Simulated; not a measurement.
Base system: MoSi2 (space group I4/mmm, No. 139; a = 3.174 Å, c = 7.779 Å; relaxed with 0.1 eV smearing). Axes: x, y, z lie along a, b, c of the conventional cell.

Level of theory: LDA (PAW, scalar-relativistic without spin-orbit coupling).

Now apply this change: the cell is scaled by 1.0250 in all directions, atoms relaxed at fixed cell.

**Question.** Predict the stress tensor and what it implies for the stiffness.

**Answer.** Stress of the strained cell less that of the base (GPa, compression positive):
```
  -13.7     0.0     0.0
    0.0   -13.7     0.0
    0.0     0.0   -15.1
```

Then B = −ΔP/(ΔV/V₀) with ΔV/V₀ = 0.0769 gives secant stiffness values (nonlinear terms included at this strain): B (at held cell shape, above the free-shape value) ≈ 184 GPa.

As a check, the harmonic strain energy −½ V₀ Δσ:ε is 43 meV/atom; the computed energy rise is 48 meV/atom.

Whether these cells are dynamically stable was not tested. All final runs are without spin polarisation.
